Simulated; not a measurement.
Output of an unnamed-code run (abridged):

```
WARN the atoms were moved onto the symmetric positions of the space group found under crystal.symmetry.tolerance 1.0e-5 (fractional …
WARN basis.ecutwfc = 420 eV, the default
WARN dft: RAYON_NUM_THREADS=1 ignored (pool sized by the plan → 1); use --threads N
Pseudopotentials: kind: paw
Pseudopotential: Pt, paw, valence charge 18
Pseudopotential: Te, paw, valence charge 16
Crystal: 3 atoms, lattice volume = 231.248 Å³
Basis set: ecut = 420 eV, 4569 PW (Γ), exchange–correlation on 54×54×240 points (8 copies of the dense FFT grid, shifted against one another)
Bands: 30, of which v1, the nominal top of the filled ones, is band 25 counted from 1 (24 counted from 0)
Symmetry: 12 space group operations
Space group: P-3m1 (ITA 164), of the structure as read, at distance tolerance 6.1e-5 Å
k-points: 5 of 25
PAW frozen core: Pt, regenerated for the run's functional, and the local potential with it
PAW frozen core: Te, regenerated for the run's functional, and the local potential with it
Initial density: superposition of atomic densities (neutral atoms: chi_scale 0, normalization atom)
Initial wavefunctions: pseudopotential atomic-orbital guess
Eigensolver: davidson
Functional: x = revpbe(κ = 1.245, μ = 0.2195149727645171), c = pbe(β = 0.06672455060314922)
SCF iter   1: F=—  HF=-26508.523413 eV  |F-HF|=—  |Δ(HF+E_count)|=         —  Δρ=3.34e-2  dr2=2.38e0  ethr=3.10e-3  ⟨swp⟩=9.4  Hψ=746  notcnv=0
all-band conjugate gradients solve this SCF's bands
preconditioner: auto → LDOS
SCF iter   2: F=—  HF=-26508.805503 eV  |F-HF|=—  |Δ(HF+E_count)|=   2.82e-1  S|Δr|=    0.00e0  Δρ=3.19e-2  dr2=3.41e0  ethr=3.10e-3  ⟨swp⟩=3.0  Hψ=358  notcnv=0  defer=2
SCF iter   3: F=—  HF=-26508.100074 eV  |F-HF|=—  |Δ(HF+E_count)|=   7.05e-1  S|Δr|=    0.00e0  Δρ=2.76e-3  dr2=3.02e-2  ethr=3.10e-3  ⟨swp⟩=3.0  Hψ=334  notcnv=0  defer=2
SCF iter   4: F=—  HF=-26508.097319 eV  |F-HF|=—  |Δ(HF+E_count)|=   2.76e-3  S|Δr|=    0.00e0  Δρ=1.73e-3  dr2=9.30e-3  ethr=6.04e-5  ⟨swp⟩=2.0  Hψ=306  notcnv=0  defer=2
SCF iter   5: F=—  HF=-26508.095569 eV  |F-HF|=—  |Δ(HF+E_count)|=   1.75e-3  S|Δr|=    0.00e0  Δρ=3.39e-4  dr2=3.73e-4  ethr=1.86e-5  ⟨swp⟩=2.0  Hψ=247  notcnv=0  defer=2
SCF iter   6: F=—  HF=-26508.095801 eV  |F-HF|=—  |Δ(HF+E_count)|=   2.32e-4  S|Δr|=    0.00e0  Δρ=1.21e-4  dr2=4.74e-5  ethr=7.46e-7  ⟨swp⟩=3.0  Hψ=292  notcnv=0  defer=2
SCF iter   7: F=—  HF=-26508.095897 eV  |F-HF|=—  |Δ(HF+E_count)|=   9.55e-5  S|Δr|=    0.00e0  Δρ=2.75e-5  dr2=2.80e-6  ethr=9.49e-8  ⟨swp⟩=2.0  Hψ=208  notcnv=0  defer=2
SCF iter   8: F=—  HF=-26508.095901 eV  |F-HF|=—  |Δ(HF+E_count)|=   4.23e-6  S|Δr|=    0.00e0  Δρ=8.54e-6  dr2=1.13e-7  ethr=5.59e-9  ⟨swp⟩=2.2  Hψ=256  notcnv=0  defer=2
SCF iter   9: F=-26508.095901 eV  HF=-26508.095901 eV  |F-HF|=1.34e-8  |Δ(HF+E_count)|=   2.99e-7  S|Δr|=    0.00e0  Δρ=2.48e-6  dr2=1.81e-8  ethr=2.00e-10  ⟨swp⟩=10.6  Hψ=722  notcnv=0
SCF 1 converged in 9 iterations: F = -26508.095901 eV  dr2 = 1.81e-8
SCF converged after 9 iterations
Stability not checked (fill_not_monotonic)
Free energy (F): -26508.095901 eV
Harris-Foulkes:  -26508.095901 eV  (|F-HF|=1.34e-8)
Internal energy: -26508.085059 eV  (E = F + TS)
E sigma→0 (E₀):  -26508.092287 eV
Entropy (-TS):   -0.010842 eV (-3.614 meV/atom)
Fermi energy:    1.498390 eV
Step filling:    the computed levels leave a gap of 0.0853 eV = 0.6 smearing widths
--- Per-component energies (eV) ---
  E_band       = -1290.551206
  E_kinetic    = 935.777647
  E_local      = -30388.909732  (includes V_loc(G=0)·N_el)
  E_nonlocal   = 331.607070
  E_hartree    = 14704.166282
  E_xc         = -475.280856
  E_vxc        = -471.584181  (∫ρ·V_xc dr)
  E_paw        = -18847.334821  (= ΣΔE_a)
  E_vpaw       = -1105.774327  (= ΣTr[D̂ρ^β])
  E_aug_tail   = 0.001315  (compensation charges beyond the density's cutoff)
  E_ewald      = 7231.970664
  E_core_change = -0.082629  (= ΣΔE_core)
  E_smearing   = -0.010842  (= −TS)
  E_closure    = 0.000000  (closes the sum)
  Σ components = -26508.095901   (vs F -26508.095901, Δ=0.00e0)
--- Forces (eV/Å), atoms counted from 1 ---
  atom   1  Pt     0.00000000    -0.00000000     0.00000000
  atom   2  Te     0.00000000     0.00000000    -1.48490007
  atom   3  Te    -0.00000000    -0.00000000     1.48490007
  max |Σ_I F_I| component: 2.22e-16 eV/Å
--- Stress (GPa, compression-positive) ---
       -0.793049      -0.000000       0.000000
        0.000000      -0.793049      -0.000000
       -0.000000      -0.000000      -3.357525
  P = ⅓ Tr σ = -1.6479 GPa (-16.479 kbar)
  The stress holds the Pulay correction. Without it, at fixed plane waves, as pw.x and ABINIT print it: P = -1.6605 GPa
--- Band table (eV; the first three rows and the last of 5) ---
  k-point 0: bands = ["-97.4338", "-51.6558", "-51.5343", "-51.5343", "-35.7390", "-35.7390", "-35.7381", "-35.7381", "-35.7159", "-35.7159", "-35.7129", "-35.7129", "-35.7089", "-35.7079", "-11.0993", "-9.9430", "-3.8314", "-3.0384", "-3.0384", [...]
  k-point 1: bands = ["-97.4338", "-51.6557", "-51.5358", "-51.5347", "-35.7386", "-35.7384", "-35.7372", "-35.7365", "-35.7157", "-35.7157", "-35.7142", "-35.7133", "-35.7079", "-35.7071", "-10.7108", "-9.8024", "-3.4573", "-3.2369", "-2.9459", [...]
  k-point 2: bands = ["-97.4338", "-51.6555", "-51.5381", "-51.5354", "-35.7389", "-35.7379", "-35.7344", "-35.7339", "-35.7167", "-35.7153", "-35.7148", "-35.7140", "-35.7061", "-35.7057", "-9.8780", "-9.5640", "-4.1869", "-3.1107", "-2.9707", [...]
  k-point 4: bands = ["-97.4338", "-51.6555", "-51.5381", "-51.5364", "-35.7376", "-35.7367", "-35.7345", "-35.7344", "-35.7171", "-35.7153", "-35.7152", "-35.7137", "-35.7056", "-35.7054", "-9.5552", "-9.4916", "-4.1988", "-3.2771", "-2.7473", [...]
```

The structure:

```
CELL_PARAMETERS angstrom
      3.93289     0.00000     0.00000
     -1.96645     3.40598     0.00000
      0.00000     0.00000    17.26327
ATOMIC_POSITIONS crystal
  Pt 0.00000 0.00000 0.50000
  Te 0.33333 0.66667 0.59452
  Te 0.66667 0.33333 0.40548
```

Task: What input produced this log?

Result: Other spellings and defaults could give the same log, and not every line can be read from it. The input that was run (DFT, revPBE, plane waves, PAW files made with PBE):

Unnamed-code input:
```yaml
# Te2Pt
crystal:
  lattice:
    - [3.932892, 0.000000, 0.000000]
    - [-1.966447, 3.405985, 0.000000]
    - [0.000000, 0.000000, 17.263273]
  atoms:
    - { symbol: Pt, position_ang: [0.000000, 0.000000, 8.631637] }
    - { symbol: Te, position_ang: [-0.000003, 2.270658, 10.263275] }
    - { symbol: Te, position_ang: [1.966448, 1.135327, 6.999998] }
kpoints:
  mp_grid: { grid: [5, 5, 1] }
hamiltonian:
  xc: revpbe
  pseudopotentials: { paw: { folder: ./paw }, kind: paw }
scf:
  occupations: { method: cold, width: 0.136 }
output:
  forces: true
  eigenvalues: true
  stress: true
```

The starting cell was generated: these elements placed on a structure prototype, without a prior relaxation; it need not be a known phase or ordering of this composition. Its lattice was rescaled in the plane by a random factor within 2.5 % of one. Spin-orbit coupling is off. Spin polarisation is off. Forces in this geometry exceed 1 eV/Å.

The unnamed code is an electronic-structure program.
